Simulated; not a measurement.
**MgTe: energy against strain**

MgTe (zinc blende, F-43m, 34.477 Å³/atom at rest) under an equal strain ε in the (001) plane with the normal axis free, as in a coherent film. PBE in a plane-wave DFT program (PAW, default set), 420 eV, 9×9×9 Γ-centred mesh, Fermi-Dirac smearing 0.05 eV; ions are relaxed within the symmetry of each cell.

Here s stands for strain and y for E less E0.

| strain (%) | E less E0 (meV/atom) |
|---|---|
| -3.00 | ? |
| -1.50 | 1.75 |
| -1.00 | 0.77 |
| -0.50 | 0.19 |
| 0.00 | 0.00 |
| 0.50 | 0.19 |
| 1.00 | 0.75 |
| 1.50 | 1.66 |

Q: Using a parabola, estimate the missing y at s = -3.00 from the other rows, showing the fit.

A: Least squares gives y = 0.001 - 0.0221·s + 0.7576·s². Residuals (row less fit): 0.011, -0.011, -0.011, -0.001, 0.011, 0.013, -0.012; standard error 0.014 (degrees of freedom: 4). Twice the quadratic coefficient over the volume, 2 × 0.7576 meV × 10⁴ × 0.1602 / 34.477 Å³, is twice the biaxial elastic modulus of this plane = 70 ± 0.6 GPa. At the withheld row, y = 0.001 - 0.0221 × (-3.0) + 0.7576 × (-3.0)² = 6.886 meV/atom. The calculation gives 7.30 meV/atom, 0.414 meV/atom above the prediction (5.7 % of the range of y in the table). The row lies outside the fitted rows, so this is an extrapolation. From the scatter of the fitted rows alone, a prediction at this place has a standard error of 0.055 meV/atom, so the miss is 7.5 times that.

One order more, fitted to all 13 runs of the series, follows each within 0.01, so the miss is the next term of a smooth law. MgTe stands in this structure, whereas wurtzite is the usual form. Rows are the converged runs of the series near zero and its far end; series whose fitted rows scatter by over a few per cent of the range, as at a crossing or softening among them, aren't shown in this form. Most that stay on the fit to the last digits aren't either.
